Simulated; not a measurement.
# Cl on the 1x1 (100) surface of monoclinic ZrO2 (cut with top plane 2 O), one in a 1x1 cell, started at the site 'bridge O-O (span 5.4 Å)'

Host crystal: monoclinic ZrO2, with a band gap (PBE, scalar-relativistic without spin-orbit coupling).

All values below come from PBE (plane waves to 420 eV, PAW).

Slab: 25 atoms, 9.4 Å thick at the start under the adsorbate (thin: gaps and levels are the slab's own); k 4x4x1, smearing 0.01 eV, dipole-corrected; 12 atoms held, the rest relaxed; no symmetry held; spin-polarised, ending with about 1.0 μB a cell; orders that need a larger cell were not tried, no spin-orbit, no U, no dispersion correction. At the end it is bonded to Zr. In PBE it is, or lies within 0.03 eV of, the lowest of the starts that converged.

adsorption energy against ½ Cl2(g): 0.11 eV
gap of the slab on its k-mesh: 0.63 eV
highest filled level below the top vacuum level: 7.67 eV
change of the step from the bottom to the top vacuum level, against the clean slab: 0.41 eV
energy released by relaxation: 0.41 eV
height of the binding atom over the mean of the host atoms within 0.3 Å of the top one: 0.987 Å
magnetic moment of the cell: 1.00 μB
nearest host atoms of the binding atom: O at 2.40 Å, Zr at 2.63 Å, O at 3.10 Å
largest move of a host atom: 0.21 Å
caution: the clean host was not checked against rearrangement in a larger or rattled cell
cost: roughly 28 core-minutes

A negative adsorption energy means that the adsorbate is more stable on the surface than in its reference.
